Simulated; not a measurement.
The reference is MoSi2 (space group I4/mmm, No. 139; a = 3.217 Å, c = 7.873 Å). Axes: x, y, z lie along a, b, c of the conventional cell.

The values are results of an electronic-structure code, PBE, PAW, cutoff 420 eV, spin-orbit coupling left out, not measurements.

Base values:

```
Item                            Result
-----------------------------  -------
Pressure                       0.0 GPa
Band gap                          zero
Shortest interatomic distance  2.596 Å
```

Perturbation: the cell is compressed by 2.47 % along y with no lateral relaxation, atoms relaxed at fixed cell.

Q: Estimate the effect on the energy relative to the base.

A: The energy grows by 11 meV/atom.

Q: Predict the new pressure.

A: The pressure (mean of the normal stresses, compression positive) goes from zero to 5.2 GPa.

Q: Estimate the effect on the band gap.

A: The band gap stays zero.

Q: How does this affect the shortest interatomic distance?

A: The shortest interatomic distance is still 2.596 Å.

Without a gap, meshes like the base's 20×20×20 leave anisotropic stresses uncertain by several tenths of a GPa, and small strain energies with them. The cells carry an imposed strain or load. Whether these cells are dynamically stable was not tested. All final runs are without spin polarisation.
